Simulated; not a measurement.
## By hand: surface energy of the Hf(0001) slab, the mean of its two faces

This concerns the surface energy of the Hf(0001) slab, the mean of its two faces. Reaction: 6 Hf (hcp) → cell A.

A: a slab of Hf (hcp, P6₃/mmc) cut along (0001), 6 atoms, hexagonal cell of 3.20 Å (8.9 Å²), symmetry P-3m1 within 0.02 Å, 12.5 Å thick under 16 Å of vacuum, in-plane vectors held at the crystal's; planes from bottom to top: Hf × 6; all atoms within 0.5 Å of the crystal's sites, in a cell too small to show a reconstruction; spin state with PBE: run without spin.

Method: PAW, neutral cells at 0 K with nuclei at rest, on structures from PBE. The program runs with its PAW set soft_1. Other levels take these structures. The lattices are those relaxed with PBE, so at other levels the solids can be strained, which adds to the spread. A dispersion term (D3(BJ), or D4 for r2SCAN) was computed beside these levels and is taken off wherever the name lacks it. Spin-orbit coupling is left out.

Total energies of the cells in eV, at zero smearing width. They compare only within one column; the weights balance every element.

```tsv
cell	atoms	weight	PBE	PBE+D3(BJ)
A: Hf(0001) slab	6	+1	-94331.32135	-94333.52851
Hf (hcp)	2	−3	-31444.41318	-31445.30686
```

PBE: (-94331.32135) − 3 × (-31444.41318) = 1.9182 eV; dividing by 2 × 8.890 Å² and converting at 16.022 J/m² per eV/Å² gives 1.73 J/m².

PBE+D3(BJ): (-94333.52851) − 3 × (-31445.30686) = 2.3921 eV; dividing by 2 × 8.890 Å² and converting at 16.022 J/m² per eV/Å² gives 2.16 J/m².
